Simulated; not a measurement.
```xyz
20
Lattice="4.2147 0.0000 0.0000 0.0000 4.2147 0.0000 0.0000 0.0000 31.1667" Properties=species:S:1:pos:R:3 pbc="T T T"
Al     0.0000     0.0000     0.0231
As     2.1074     0.0000     1.4010
Al     2.1074     2.1074     2.7788
As     0.0000     2.1074     4.1348
In     0.0000     0.0000     5.7523
As     2.1074     0.0000     7.3550
In     2.1074     2.1074     8.9581
As     0.0000     2.1074    10.5637
In     0.0000     0.0000    12.1682
As     2.1074     0.0000    13.7739
In     2.1074     2.1074    15.3789
As     0.0000     2.1074    16.9843
In     0.0000     0.0000    18.5897
As     2.1074     0.0000    20.1946
In     2.1074     2.1074    21.8004
As     0.0000     2.1074    23.4049
In     0.0000     0.0000    25.0104
As     2.1074     0.0000    26.6136
In     2.1074     2.1074    28.2163
As     0.0000     2.1074    29.8338
```

Method: PBE (plane waves to 420 eV, PAW). Spin–orbit coupling is left out; PBE gaps are too small against experiment. Its k-point mesh 7×7×1, Fermi–Dirac width 0.01 eV.

Problem. This cell holds two materials in layers. Name them, and give its gap.

Solution. A (001) superlattice of 2 double layers of AlAs and 8 of InAs (both in the zinc blende type), in-plane lattice that of InP; the cell holds Al2As10In8.
```
Quantity                                                                                                                    Value
-----------------------------------------------------------------------  --------------------------------------------------------
strain of bulk AlAs held on this lattice, in plane and along the normal                                     +4.05 %, then -4.01 %
strain of bulk InAs held on this lattice, in plane and along the normal                                     -3.66 %, then +3.74 %
PBE gap of the superlattice over the mesh and listed points off it       under 0.05 eV, a closing that PBE's small gaps can cause
```
